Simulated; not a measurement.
AlCl₃ (C2/m, No. 12), treated with r²SCAN0 (PAW).

Numerical settings: plane-wave cutoff 520 eV, 6×6×4 k mesh (along the axes of the cell as run), Fermi–Dirac smearing 0.01 eV, scalar-relativistic PAW data made under PBE.

Cell (measured lattice):

```
CELL_PARAMETERS angstrom
      5.11700     2.95700     0.00000
      5.11700    -2.95700     0.00000
      0.00000    -1.92533    -5.83875
ATOMIC_POSITIONS crystal
  Al 0.83380 0.83380 0.00000
  Al 0.16620 0.16620 0.00000
  Cl 0.78530 0.21470 0.77370
  Cl 0.21470 0.78530 0.22630
  Cl 0.42689 0.93049 0.77520
  Cl 0.93049 0.42689 0.22480
  Cl 0.57311 0.06951 0.22480
  Cl 0.06951 0.57311 0.77520
```

Question: What does this level give for the band gap, smallest direct gap on the k points sampled and direct gap at Γ?

Answer: 
* **band gap**: 7.86 eV (on the SCF k mesh) (indirect)
* **smallest direct gap on the k points sampled**: 7.94 eV
* **direct gap at Γ**: 8.38 eV

Note: cell and atoms aren't relaxed at this level (largest force component 0.05 eV/Å, pressure 0.5 GPa).

Computed values are for the static lattice.

It cost roughly 11 core-minutes of CPU time.
